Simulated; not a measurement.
**HgF2 under a change: uniaxial strain ε_zz = +3.00 %**

Take HgF₂ in the fluorite structure (space group Fm-3m, No. 225; a = 5.539 Å) as the base. Axes: x, y, z lie along the cube axes.

Perturbation: uniaxial strain ε_zz = +3.00 %, all other strain components held at zero; the atoms relax in the strained cell.

All numbers come from Kohn–Sham DFT with the PBEsol functional, run with PAW and 420 eV plane waves, scalar-relativistic without spin-orbit coupling. Settings: 10×10×10 k-points, 0.05 eV Fermi–Dirac smearing.

| quantity | base | changed | shift |
|---|---|---|---|
| volume per atom | 14.16 Å³ | 14.58 Å³ | +0.42 Å³ |
| space group | Fm-3m (No. 225) | I4/mmm (No. 139) | – |
| energy relative to the base (free energy F) | 0 meV/atom | +5.8 meV/atom | +5.8 meV/atom |
| pressure (mean of the normal stresses, compression positive) | 0.01 GPa | -2.79 GPa | -2.80 GPa |
| band gap | 0.80 eV | 0.76 eV | -0.04 eV |
| gap character | direct at Γ | direct at Γ | – |
| electron mass | 0.27 mₑ (at Γ) | 0.26 mₑ (at Γ) | – |
| valence-band top at Γ (three highest levels, from the VBM) | 0.00, 0.00, 0.00 eV | 0.00, -0.06, -0.06 eV | – |
| stress (xx, yy, zz, yz, xz, xy; compression positive) | – | (-2.04, -2.04, -4.30, 0.00, 0.00, 0.00) GPa | – |

Final structure:

```yaml
crystal:
  lattice:
    - [0.00000, 2.76938, 2.85246]
    - [2.76938, 0.00000, 2.85246]
    - [2.76938, 2.76938, 0.00000]
  atoms:
    - { symbol: Hg, position: [0.00000, 0.00000, 0.00000] }
    - { symbol: F, position: [0.25000, 0.25000, 0.25000] }
    - { symbol: F, position: [0.75000, 0.75000, 0.75000] }
```

Spin-orbit coupling, missing from the scalar runs, can matter with Hg. Effective masses come from finite differences of ±0.01 Å⁻¹. Whether these cells are dynamically stable was not tested. k-point labels follow each cell's own Brillouin zone.
